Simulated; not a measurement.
Base system: Sc in the hcp (Mg type) structure (space group P6_3/mmc, No. 194; a = 3.318 Å, c = 5.186 Å; relaxed with 0.1 eV smearing). Axes: x lies along a and z along c of the hexagonal cell.

Level of theory: PBE/PAW, spin-orbit coupling left out.

It is then changed as follows: tensor shear ε_xz = +1.43 % (engineering shear γ = 0.0286); the atoms relax in the strained cell.

Predict the stress tensor and what it implies for the stiffness.

Stress of the strained cell less that of the base (GPa, compression positive):
```
    0.0     0.0    -0.9
    0.0     0.0     0.0
   -0.9     0.0     0.0
```

Then −Δσ/γ with γ = 2ε = 0.0286 gives secant stiffness values (nonlinear terms included at this strain): C55 ≈ 30 GPa.

Stability against distortions was not tested. The final runs are not spin-polarised.
